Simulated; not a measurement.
# (SrTiO3)6/(PbTiO3)2 cubic perovskite (001) superlattice on SrTiO3 (PbTiO3 held in this type, which need not be the stable form; untilted and non-polar, as the cell's symmetry holds it, where a distortion can lie lower)

A (001) superlattice of 6 unit cells of SrTiO3 and 2 of PbTiO3 (both in the cubic perovskite type), in-plane lattice that of SrTiO3; the cell holds Sr6O24Ti8Pb2 (PbTiO3 held in this type, which need not be the stable form; untilted and non-polar, as the cell's symmetry holds it, where a distortion can lie lower).

Calculation: PBE (plane waves to 420 eV, PAW). No spin–orbit coupling; the runs are not spin-polarised; with elements this heavy it can move edges by tenths of an eV. Its k-point mesh 6×6×1, Fermi–Dirac width 0.01 eV.

- period: 31.60 Å
- in-plane lattice vector: 3.936 Å
- strain of bulk PbTiO3 held on this lattice, in plane and along the normal: -0.76 %, then +0.65 %
- PBE gap of the superlattice over the mesh and listed points off it: 1.85 eV

```
CELL_PARAMETERS angstrom
      3.93647     0.00000     0.00000
      0.00000     3.93647     0.00000
      0.00000     0.00000    31.60147
ATOMIC_POSITIONS crystal
  Sr 0.00000 0.00000 0.00007
  O  0.50000 0.50000 0.00007
  Ti 0.50000 0.50000 0.06238
  O  0.50000 0.00000 0.06239
  O  0.00000 0.50000 0.06239
  Sr 0.00000 0.00000 0.12465
  O  0.50000 0.50000 0.12464
  Ti 0.50000 0.50000 0.18693
  O  0.50000 0.00000 0.18693
  O  0.00000 0.50000 0.18693
  Sr 0.00000 0.00000 0.24921
  O  0.50000 0.50000 0.24921
  Ti 0.50000 0.50000 0.31149
  O  0.50000 0.00000 0.31149
  O  0.00000 0.50000 0.31149
  Sr 0.00000 0.00000 0.37378
  O  0.50000 0.50000 0.37378
  Ti 0.50000 0.50000 0.43606
  O  0.50000 0.00000 0.43605
  O  0.00000 0.50000 0.43605
  Sr 0.00000 0.00000 0.49834
  O  0.50000 0.50000 0.49834
  Ti 0.50000 0.50000 0.56061
  O  0.50000 0.00000 0.56060
  O  0.00000 0.50000 0.56060
  Sr 0.00000 0.00000 0.62291
  O  0.50000 0.50000 0.62291
  Ti 0.50000 0.50000 0.68511
  O  0.50000 0.00000 0.68422
  O  0.00000 0.50000 0.68422
  Pb 0.00000 0.00000 0.74831
  O  0.50000 0.50000 0.74837
  Ti 0.50000 0.50000 0.81149
  O  0.50000 0.00000 0.81149
  O  0.00000 0.50000 0.81149
  Pb 0.00000 0.00000 0.87467
  O  0.50000 0.50000 0.87462
  Ti 0.50000 0.50000 0.93788
  O  0.50000 0.00000 0.93877
  O  0.00000 0.50000 0.93877
```
